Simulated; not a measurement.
Start of a relaxation of (Ga,In)(As,P) alloy cell Ga7InAs4P4 (zinc blende start), prepared with a machine-learned potential:

```
CELL_PARAMETERS angstrom
      0.00000     5.67982     5.67982
      5.67621     0.00240     5.67742
      5.67621     5.67742     0.00240
ATOMIC_POSITIONS crystal
  Ga 0.99812 0.00188 0.00188
  Ga 0.98754 0.99287 0.50902
  Ga 0.98754 0.50902 0.99287
  In 0.99155 0.50845 0.50845
  Ga 0.51027 0.98973 0.98973
  Ga 0.51058 0.99287 0.50902
  Ga 0.51058 0.50902 0.99287
  Ga 0.50055 0.49945 0.49945
  As 0.12629 0.12521 0.12521
  As 0.13246 0.10758 0.62750
  As 0.13246 0.62750 0.10758
  P  0.13335 0.63045 0.63045
  As 0.62329 0.12521 0.12521
  P  0.62484 0.12525 0.62507
  P  0.62484 0.62507 0.12525
  P  0.60575 0.63045 0.63045
```

The numbers are results of PBE (plane waves to 420 eV, PAW), not measurements. Scalar-relativistic, without spin–orbit coupling. Its k-point mesh 4×4×4, Fermi–Dirac width 0.01 eV.

Held fixed: nothing of the cell; free forces relaxed under 0.03 eV/Å.

Problem. What does it relax into, and how much energy is released?

Solution. The energy falls by 0.128 eV, and the end has space group Imm2, which the start had and the run cannot lower.

```
CELL_PARAMETERS angstrom
      0.00000     5.68607     5.68607
      5.68274     0.00336     5.68271
      5.68274     5.68271     0.00336
ATOMIC_POSITIONS crystal
  Ga 0.99966 0.00034 0.00034
  Ga 0.99488 0.99490 0.50519
  Ga 0.99488 0.50519 0.99490
  In 0.99530 0.50470 0.50470
  Ga 0.50520 0.99480 0.99480
  Ga 0.50503 0.99490 0.50519
  Ga 0.50503 0.50519 0.99490
  Ga 0.49930 0.50070 0.50070
  As 0.12522 0.12512 0.12512
  As 0.13028 0.11039 0.62904
  As 0.13028 0.62904 0.11039
  P  0.12996 0.62991 0.62991
  As 0.62454 0.12512 0.12512
  P  0.62511 0.12479 0.62499
  P  0.62511 0.62499 0.12479
  P  0.61022 0.62991 0.62991
```
